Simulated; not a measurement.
Base system: W in the bcc (W type) structure (space group Im-3m, No. 229; a = 3.184 Å; relaxed with 0.1 eV smearing). Axes: x, y, z lie along the cube axes.

(Cell as relaxed with PBE.)

Levels (PAW, earlier PAW set): PBE (420 eV, without spin-orbit coupling); r2SCAN (500 eV, no spin-orbit coupling).

Each level relaxes its own structure.

| base | PBE | r2SCAN |
|---|---|---|
| volume per atom | 16.14 Å³ | 15.92 Å³ |
| lattice parameter a | 3.184 Å | 3.169 Å |
| band gap | zero | zero |

One thing is altered: biaxial strain +0.25 %, plane normal [001], relaxed out of plane (Cartesian); in-plane vectors clamped, the third vector and the atoms free.

| quantity | PBE | r2SCAN |
|---|---|---|
| mean in-plane stress (compression positive) | -1.4 GPa | … |
| out-of-plane strain | -0.19 % | … |
| shortest interatomic distance | 2.760 Å | … |

Task: Given the PBE results, estimate those of r2SCAN.

Result: 
- mean in-plane stress (compression positive), r2SCAN: -1.5 GPa
- out-of-plane strain, r2SCAN: -0.18 %
- shortest interatomic distance, r2SCAN: 2.748 Å

PBE's in-plane stress lies 0.1 GPa above r2SCAN's; PBE's shortest interatomic distance lies 0.0125 Å above r2SCAN's (0.5 %). Neither level is exact; r2SCAN is the comparison here, not a measurement.

Stability against distortions was not tested. All final runs are without spin polarisation.
